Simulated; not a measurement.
**(CdTe)7/(HgTe)5 zinc blende (110) superlattice on InSb (the substrate's cell is 0.3 % off cubic on its mesh, so the two in-plane strains differ)**

A (110) superlattice of 7 layers of CdTe and 5 of HgTe (both in the zinc blende type), in-plane lattice that of InSb; the cell holds Cd7Te12Hg5; the substrate's cell, relaxed on its own mesh, departs from cubic by 0.3 %.

All values below come from PBE (plane waves to 420 eV, PAW). Scalar-relativistic, without spin–orbit coupling; with elements this heavy it can move edges by tenths of an eV. Its k-point mesh 7×5×1, Fermi–Dirac width 0.01 eV.

The period is 28.16 Å and the in-plane lattice vector is 4.696 Å. The strain of bulk CdTe held on this lattice, in plane and along the normal is +0.37 and +0.11 %, then -0.18 % and the PBE gap of the superlattice over the mesh and listed points off it comes out as under 0.05 eV.

```
CELL_PARAMETERS angstrom
      4.69647     0.00000     0.00000
      0.00000     6.62475     0.00000
      0.00000     0.00000    28.15647
ATOMIC_POSITIONS crystal
  Cd 0.00000 0.99919 0.99993
  Te 0.50000 0.24787 0.99984
  Cd 0.50000 0.49833 0.08294
  Te 0.00000 0.74746 0.08281
  Cd 0.00000 0.99810 0.16592
  Te 0.50000 0.24714 0.16591
  Cd 0.50000 0.49808 0.24893
  Te 0.00000 0.74715 0.24893
  Cd 0.00000 0.99810 0.33194
  Te 0.50000 0.24714 0.33196
  Cd 0.50000 0.49833 0.41492
  Te 0.00000 0.74746 0.41506
  Cd 0.00000 0.99919 0.49794
  Te 0.50000 0.24787 0.49803
  Hg 0.50000 0.50132 0.58120
  Te 0.00000 0.75229 0.58164
  Hg 0.00000 0.00308 0.66514
  Te 0.50000 0.25381 0.66526
  Hg 0.50000 0.50332 0.74893
  Te 0.00000 0.75429 0.74893
  Hg 0.00000 0.00308 0.83273
  Te 0.50000 0.25381 0.83261
  Hg 0.50000 0.50132 0.91667
  Te 0.00000 0.75229 0.91622
```
